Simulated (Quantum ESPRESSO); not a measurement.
Input and output of a self-consistent single point for ZrIr2 (P1, 6 atoms in the cell) (Quantum ESPRESSO).

Level of theory: LDA (PZ), GBRV 1.5 ultrasoft (LDA) pseudopotentials (plane waves; Quantum ESPRESSO 7.5).

```xyz
6
Lattice="0.0000 3.7187 3.7187 3.7187 0.0000 3.7187 3.7187 3.7187 0.0000" Properties=species:S:1:pos:R:3 pbc="T T T"
Zr     0.0010    -0.0118     0.0063
Zr     1.8468     1.8980     1.8444
Ir     4.6381     2.7583     2.8024
Ir     2.7847     2.7683     4.6296
Ir     2.8010     4.6528     2.8047
Ir     4.6624     4.6684     4.6466
```

Reference input (self-consistent single point, DFT, LDA (PZ), plane waves, GBRV 1.5 ultrasoft (LDA) pseudopotentials): ecutwfc = 40 Ry; ecutrho = 320 Ry; occupations = smearing; smearing = methfessel-paxton; degauss = 0.0073499 Ry; potentials = {Zr: zr_lda_v1.uspp.F.UPF, Ir: ir_lda_v1.2.uspp.F.UPF}; K_POINTS = automatic 4 4 4 0 0 0; conv_thr = 1e-11 Ry; mixing_beta = 0.7. This run's input differs from it in these lines:

```diff
@@ -18,2 +18,3 @@
  degauss = 0.0073499
+ nbnd = 42
 /
```

Log, with long lists cut:

```
     Self-consistent Calculation

     iteration #  1     ecut=    40.00 Ry     beta= 0.70

---- Real-time Memory Report at c_bands before calling an iterative solver
           320 MiB given to the printing process from OS
           121 MiB allocation reported by mallinfo(arena+hblkhd)
------------------

     negative rho (up, down):  1.234E+00 0.000E+00

     total energy              =    -920.61998812 Ry
     estimated scf accuracy    <       9.02469534 Ry

     iteration #  2     ecut=    40.00 Ry     beta= 0.70

---- Real-time Memory Report at c_bands before calling an iterative solver
   [... lines left out ...]
           146 MiB allocation reported by mallinfo(arena+hblkhd)
------------------

     negative rho (up, down):  1.358E+00 0.000E+00

     total energy              =    -926.39322019 Ry
     estimated scf accuracy    <          4.1E-11 Ry

     iteration # 70     ecut=    40.00 Ry     beta= 0.70

---- Real-time Memory Report at c_bands before calling an iterative solver
           413 MiB given to the printing process from OS
           146 MiB allocation reported by mallinfo(arena+hblkhd)
------------------
     c_bands:  1 eigenvalues not converged

     negative rho (up, down):  1.358E+00 0.000E+00
     End of self-consistent calculation

     the Fermi energy is    20.4454 ev

!    total energy              =    -926.39322019 Ry
     estimated scf accuracy    <          2.6E-12 Ry
     smearing contrib. (-TS)   =       0.00000000 Ry
     internal energy E=F+TS    =    -926.39322019 Ry

     convergence has been achieved in  70 iterations

     negative rho (up, down):  1.358E+00 0.000E+00

     Forces acting on atoms (cartesian axes, Ry/au):

     atom    1 type  1   force =    -0.00208119    0.00335081   -0.00232399
     atom    2 type  1   force =    -0.00083305   -0.00409871    0.00017386
     atom    3 type  2   force =     0.00300385    0.00090609    0.00555358
     atom    4 type  2   force =     0.00364030    0.00390718    0.00193229
     atom    5 type  2   force =     0.00391256    0.00461428    0.00259198
   [... lines left out ...]
     Total force =     0.018744     Total SCF correction =     0.000004
   [... lines left out ...]

     negative rho (up, down):  1.358E+00 0.000E+00
          total   stress  (Ry/bohr**3)                   (kbar)     P=     -134.14
  -0.00091622   0.00001261  -0.00002383         -134.78        1.86       -3.51
   0.00001261  -0.00090226   0.00000537            1.86     -132.73        0.79
  -0.00002383   0.00000537  -0.00091716           -3.51        0.79     -134.92

   JOB DONE.
```

The run converged in 70 iterations, but to a wrong state: 42 bands just hold the cell's 84 electrons, so every band is forced full at every k-point and the smearing has no empty states to act on. For this metal that is too few bands, and the energy, forces, pressure and Fermi energy above are not to be used. The reference run had 50 bands. Against the reference run the free energy goes up by 39.4 meV/atom, the pressure goes from -13.84 to -13.41 GPa and the largest force goes from 0.478 to 0.360 eV/Å. The full log also holds: “c_bands:  3 eigenvalues not converged”.

The starting cell comes from a database of computed structures (which also holds hypothetical and non-ambient phases and stackings), without a prior relaxation at this level. Its atoms were displaced at random from the sites of space group no. 227. Spin-orbit coupling is off. Spin polarisation is off. With a pressure of about -13 GPa the cell is away from its equilibrium volume at this level.

Cost on one core of a shared machine: roughly 20 min.
